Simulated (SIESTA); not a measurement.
Worked example: self-consistent single point of a (110) slab of NaI (cut from a parent of space group no. 225; 8 atoms in the cell) in SIESTA.

Method of the run: SIESTA with LDA PW92, numerical atomic orbitals DZP, PseudoDojo LDA standard norm-conserving potentials (rewritten from UPF to PSML).

The change in words: vacuum of 6 angstrom (first run: 14 Å); Slab.DipoleCorrection: default → vacuum. Reference geometry:
```yaml
crystal:
  lattice:
    - [6.48941, 0.00000, 0.00000]
    - [0.00000, 4.58871, 0.00000]
    - [0.00000, 0.00000, 20.88300]
  atoms:
    - { symbol: I, position: [0.00000, 0.75000, 0.33520] }
    - { symbol: I, position: [0.50000, 0.25000, 0.44506] }
    - { symbol: I, position: [0.00000, 0.75000, 0.55493] }
    - { symbol: I, position: [0.50000, 0.25000, 0.66480] }
    - { symbol: Na, position: [0.00000, 0.25000, 0.44506] }
    - { symbol: Na, position: [0.50000, 0.75000, 0.33520] }
    - { symbol: Na, position: [0.00000, 0.25000, 0.66480] }
    - { symbol: Na, position: [0.50000, 0.75000, 0.55493] }
```

Reference input (self-consistent single point, DFT, LDA PW92, numerical atomic orbitals DZP, PseudoDojo LDA standard norm-conserving potentials (rewritten from UPF to PSML)): XC.functional = LDA; XC.authors = PW92; potentials = PseudoDojo LDA standard; PAO.BasisSize = DZP; PAO.EnergyShift = 0.01 Ry; MeshCutoff = 300 Ry; kgrid.MonkhorstPack = 4 5 1; OccupationFunction = FD; ElectronicTemperature = 0.01 eV; MaxSCFIterations = 150; SCF.Mixer.Method = Broyden; SCF.Mixer.Weight = 0.1. This run's input differs from it in these lines:

```diff
@@ -14,3 +14,3 @@
      0.000000000    4.588706000    0.000000000
-     0.000000000    0.000000000   20.882997000
+     0.000000000    0.000000000   12.882994000
 %endblock LatticeVectors
@@ -18,10 +18,10 @@
 %block AtomicCoordinatesAndAtomicSpecies
-     0.000000000    6.503548205   13.228085664  1
-     6.131603805    2.167849402   17.563664626  1
-     0.000000000    6.503548205   21.899480366  1
-     6.131603805    2.167849402   26.235059327  1
-     0.000000000    2.167849402   17.563664626  2
-     6.131603805    6.503548205   13.228085664  2
-     0.000000000    2.167849402   26.235059327  2
-     6.131603805    6.503548205   21.899480366  2
+     0.000000000    6.503548205    5.669175346  1
+     6.131603805    2.167849402   10.004762188  1
+     0.000000000    6.503548205   14.340568137  1
+     6.131603805    2.167849402   18.676154979  1
+     0.000000000    2.167849402   10.004762188  2
+     6.131603805    6.503548205    5.669175346  2
+     0.000000000    2.167849402   18.676154979  2
+     6.131603805    6.503548205   14.340568137  2
 %endblock AtomicCoordinatesAndAtomicSpecies
@@ -40,2 +40,3 @@
 ElectronicTemperature        0.01 eV
+Slab.DipoleCorrection        vacuum
```

The program printed (abridged):

```
        iscf     Eharris(eV)        E_KS(eV)     FreeEng(eV)     dDmax    Ef(eV) dHmax(eV)
   scf:    1    -6397.454102    -6385.544170    -6385.544170  0.608623 -3.138600  3.544253
   scf:    2    -6385.701586    -6385.624894    -6385.624894  0.009147 -3.302613  3.072626
   scf:    3    -6385.861142    -6385.786491    -6385.786491  0.040234 -4.176700  0.919685
   scf:    4    -6385.818774    -6385.806474    -6385.806474  0.016210 -4.388329  0.297365
   scf:    5    -6385.807569    -6385.807134    -6385.807134  0.004270 -4.489362  0.138653
   [... 5 lines left out ...]
   scf:   11    -6385.809232    -6385.809231    -6385.809231  0.000055 -4.529331  0.001489
   scf:   12    -6385.809232    -6385.809232    -6385.809232  0.000052 -4.529270  0.001252
   scf:   13    -6385.809232    -6385.809232    -6385.809232  0.000048 -4.529213  0.001029
   scf:   14    -6385.809232    -6385.809232    -6385.809232  0.000042 -4.529171  0.000848
SCF Convergence by DM+H criterion
max |DM_out - DM_in|         :     0.0000422535
max |H_out - H_in|      (eV) :     0.0008484444
SCF cycle converged after 14 iterations

Using DM_out to compute the final energy and forces

siesta: E_KS(eV) =            -6385.8092

siesta: E_KS - E_eggbox =     -6385.8092

siesta: Atomic forces (eV/Ang):
     1   -0.000000    0.000000    0.247299
     2    0.000000   -0.000000   -0.163218
     3    0.000000    0.000000    0.163218
     4    0.000000   -0.000000   -0.247299
     5    0.000000   -0.000000   -0.210135
     6    0.000000    0.000000    0.456713
     7   -0.000000    0.000000   -0.456713
     8   -0.000000    0.000000    0.210135
   Tot   -0.000000    0.000000   -0.000000
   Max    0.456713
   Res    0.168459    sqrt( Sum f_i^2 / 3N )
   Max    0.456713    constrained

   [... lines left out ...]
siesta: FreeEng =     -6385.809232
siesta: Cell volume =        383.629726 Ang**3
siesta:         -23.37657893        -17.82328240  kBar
   [... lines left out ...]
              0.272

mulliken: Qtot =       64.000

Mulliken Atomic Populations:
Atom #   charge [q] valence [e]  Species
     1     0.089413    6.910587  I
     2     0.259670    6.740330  I
     3     0.259670    6.740330  I
     4     0.089413    6.910587  I
     5    -0.376453    9.376453  Na
     6     0.027370    8.972630  Na
     7     0.027370    8.972630  Na
     8    -0.376454    9.376454  Na
 Total     0.000000
```

The run converged in 14 iterations. Against the reference run the free energy drops by 4.3 meV/atom, the largest force goes from 0.506 to 0.457 eV/Å and the gap on the mesh goes from 2.776 to 2.617 eV.

The starting cell has typed, rounded lattice constants, without a prior relaxation at this level. The slab is cut from that crystal, and its faces are unrelaxed. Its lattice was rescaled by up to half a per cent. Spin-orbit coupling is off. Spin polarisation is off, which suits this stoichiometric slab of a closed-shell salt; a gap of a slab can lie between surface states. Values carry the incompleteness of an atom-centred basis. Most of the Mulliken charges (all but those of Na atoms 6 and 7) even have the wrong sign for this salt of Na⁺ and I⁻: they share out overlapping, diffuse orbitals and don't measure the ions' charges. The slab is symmetric and has no net dipole, so the changes come from the thinner vacuum, not from the dipole correction.

Cost on one core of a shared machine: roughly 50 s.
